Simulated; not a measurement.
```
CELL_PARAMETERS angstrom
      5.44867    -0.07187     0.12446
     -0.13893    10.66834    -0.15801
      0.12168    -0.07945     5.31058
ATOMIC_POSITIONS crystal
  Zr 0.46995 0.38563 0.25241
  Ce 0.51508 0.88372 0.30710
  Ce 0.97646 0.36634 0.77488
  Zr 0.97991 0.86707 0.79042
  Zr 0.49642 0.13629 0.77666
  Ce 0.48209 0.62612 0.77518
  Zr 0.06516 0.11999 0.30834
  Ce 0.98811 0.62608 0.27537
  O  0.73836 0.50264 0.02010
  O  0.89048 0.98143 0.11749
  O  0.70377 0.48232 0.50815
  O  0.69235 0.98050 0.64845
  O  0.20303 0.01138 0.59820
  O  0.21465 0.49982 0.51882
  O  0.38310 0.03632 0.10345
  O  0.25271 0.49633 0.03021
  O  0.32075 0.25336 0.52447
  O  0.24527 0.75707 0.53895
  O  0.18878 0.25108 0.04349
  O  0.22076 0.76184 0.02647
  O  0.67264 0.25997 0.02127
  O  0.72693 0.75162 0.03036
  O  0.80955 0.21536 0.53901
  O  0.76367 0.74771 0.54275
```

Calculation: PBE (plane waves to 420 eV, PAW). No spin–orbit coupling; the runs are not spin-polarised; PBE gaps are too small against experiment; cerium has no Hubbard term. Its k-point mesh 4×2×4, Fermi–Dirac width 0.01 eV.

**Question.** Give the composition and order of this alloy cell, and its volume, bond lengths and gap.

**Answer.** A 24-atom cell of (Zr,Ce)O2 started in the polar orthorhombic (Pca2_1) structure, site fractions Zr 0.500, Ce 0.500, short-range order 0.00 among the nearest mixed sites of the first mixed sublattice (0 is random, a negative value favours unlike neighbours), space group P1 at the end, its cell sheared by up to 3° against the end member's.
- volume per atom: 12.85 Å³
- Ce–O bonds (within 1.22 times the sum of covalent radii): 2.367 Å on average, from 2.140 to 2.626 (32)
- O–Zr bonds (within 1.22 times the sum of covalent radii): 2.183 Å on average, from 2.011 to 2.471 (27)
- check of the structure type: not passed: over a tenth of the atoms count other neighbours than the ideal type within 1.2 times their shortest bond (scaled by covalent radii), so no mixing enthalpy is given
- PBE gap over the mesh and listed points off it: 1.73 eV
